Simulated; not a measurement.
(CdS)7/(HgSe)1 zinc blende (001) superlattice on CdS (CdS held in this type, which need not be the stable form)

A (001) superlattice of 7 double layers of CdS and 1 of HgSe (both in the zinc blende type), in-plane lattice that of CdS; the cell holds Cd7S7Hg1Se1; its two interfaces are unlike, and offsets are their mean (CdS held in this type, which need not be the stable form).

Calculation: PBE (plane waves to 420 eV, PAW). No spin–orbit coupling; with elements this heavy it can move edges by tenths of an eV. Its k-point mesh 7×7×2, Fermi–Dirac width 0.01 eV.

period: 24.10 Å
in-plane lattice vector: 4.190 Å
strain of bulk HgSe held on this lattice, in plane and along the normal: -5.34 %, then +7.44 %
PBE gap of the superlattice over the mesh and listed points off it: 0.52 eV

```
CELL_PARAMETERS angstrom
      4.19022     0.00000     0.00000
      0.00000     4.19022     0.00000
      0.00000     0.00000    24.10044
ATOMIC_POSITIONS crystal
  Cd 0.00000 0.00000 0.00176
  S  0.50000 0.00000 0.06348
  Cd 0.50000 0.50000 0.12508
  S  0.00000 0.50000 0.18654
  Cd 0.00000 0.00000 0.24804
  S  0.50000 0.00000 0.30949
  Cd 0.50000 0.50000 0.37099
  S  0.00000 0.50000 0.43243
  Cd 0.00000 0.00000 0.49393
  S  0.50000 0.00000 0.55538
  Cd 0.50000 0.50000 0.61688
  S  0.00000 0.50000 0.67834
  Cd 0.00000 0.00000 0.73988
  S  0.50000 0.00000 0.80122
  Hg 0.50000 0.50000 0.86453
  Se 0.00000 0.50000 0.93392
```
